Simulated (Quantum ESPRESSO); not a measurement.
Troubleshooting Quantum ESPRESSO: a failed run on Tl₂SnCl₆ (Fm-3m, 9 atoms in the cell). The aim is a self-consistent single point with DFT, LDA (PZ), plane waves, GBRV 1.5 ultrasoft (LDA) pseudopotentials.

Cell that was meant: a = 7.0836 Å, b = 7.0836 Å, c = 7.0836 Å, α = 60.00°, β = 60.00°, γ = 60.00°.

Part of the input:

```fortran
    occupations = 'smearing'
    smearing = 'gauss'
    degauss = 0.000734986
    conv_thr = 1e-10
/
&ELECTRONS
/
ATOMIC_SPECIES
Tl   204.3800  tl_lda_v1.2.uspp.F.UPF
Sn   118.7100  sn_lda_v1.4.uspp.F.UPF
```

Output, abridged:

```
     This program is part of the open-source Quantum ESPRESSO suite
     for quantum simulation of materials; please cite

 %%%%%%%%%%%%%%%%%%%%%%%%%%%%%%%%%%%%%%%%%%%%%%%%%%%%%%%%%%%%%%%%%%%%%%%%%%%%%%
     Error in routine  read_namelists (1):
      bad line in namelist &system: "    conv_thr = 1e-10" (error could be in the previous line)
 %%%%%%%%%%%%%%%%%%%%%%%%%%%%%%%%%%%%%%%%%%%%%%%%%%%%%%%%%%%%%%%%%%%%%%%%%%%%%%

     stopping ...
```

Q: Read the log: what does the program object to, and what is the fix?

A: The fault is a keyword in the wrong namelist. Each namelist knows its own keys alone. To fix it, move `conv_thr` from `&SYSTEM` to `&ELECTRONS`. The program stopped before any SCF iteration.

The sound input it was made from differs as follows (other fixes are possible):
```diff
     degauss = 0.000734986
-    conv_thr = 1e-10
 /
 &ELECTRONS
+    conv_thr = 1e-10
 /
```

With that input, the run converged in 13 iterations: free energy E − TS -8829.7309 eV; top of the valence band (on the code's own zero) 2.87 eV; gap on the k-point mesh 2.22 eV; pressure -2.76 GPa; largest force (vector length) 0.047 eV/Å (DFT, LDA (PZ), plane waves, GBRV 1.5 ultrasoft (LDA) pseudopotentials).

On the sound input: the starting cell comes from a database of computed structures (which also holds hypothetical and non-ambient phases and stackings), without a prior relaxation at this level. Spin-orbit coupling is off.
